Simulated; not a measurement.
BP: response to strain

Take BP in the zinc blende structure (space group F-43m, No. 216; a = 4.5484 Å) as the base. Axes: x, y, z lie along the cube axes.

Strains are applied to the cell and any free atomic positions relax; under biaxial strain the out-of-plane vector relaxes too.

All numbers come from PBE (plane waves to 420 eV, PAW, no spin-orbit coupling).

Candidates:
(a) biaxial strain +1.67 %, plane normal [111], relaxed out of plane
(b) biaxial strain −1.67 %, plane normal [111], relaxed out of plane
(c) biaxial strain +2.50 %, plane normal [111], relaxed out of plane

Base values:

Band gap: 1.25 eV

Problem. Order them by band gap, lowest first.

Solution. (b) biaxial strain −1.67 %, plane normal [111], relaxed out of plane (1.12 eV), (c) biaxial strain +2.50 %, plane normal [111], relaxed out of plane (1.16 eV), (a) biaxial strain +1.67 %, plane normal [111], relaxed out of plane (1.18 eV)

No phonon test of stability was made.

The program is a first-principles code.
